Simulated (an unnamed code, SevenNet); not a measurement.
For antifluorite Li2Se, the machine-learned potential SevenNet-0 (trained on PBE and PBE+U data) gives:

```
Property                     Result
-------------------------  --------
lattice constant a          6.065 Å
elastic constant C11       63.0 GPa
elastic constant C44       23.1 GPa
polycrystal shear modulus  22.2 GPa
```

Q: What does HSE06 (plane waves, PAW; the unnamed code) give for the same quantities?

A: 
- lattice constant a: 5.969 Å (shrinks by 1.6 %)
- elastic constant C11: 70.7 GPa (rises by 12 %)
- elastic constant C44: 29.6 GPa (goes up by 28 %)
- Voigt–Reuss–Hill shear modulus: 28.2 GPa (goes up by 27 %)

For comparison: lattice constant a 6.002 Å (measured, temperature not stated, not corrected to a static lattice; as tabulated in Syrotyuk et al. (2015), arXiv:1510.06546).

Changes are worked out from the printed values.

Unless a cell is named, each level is at its own relaxed cell (SevenNet-0 18.59, HSE06 17.72 Å³/atom).

The unnamed code's density-functional and Hartree–Fock values are scalar-relativistic unless marked +SOC, with PAW data made under PBE.
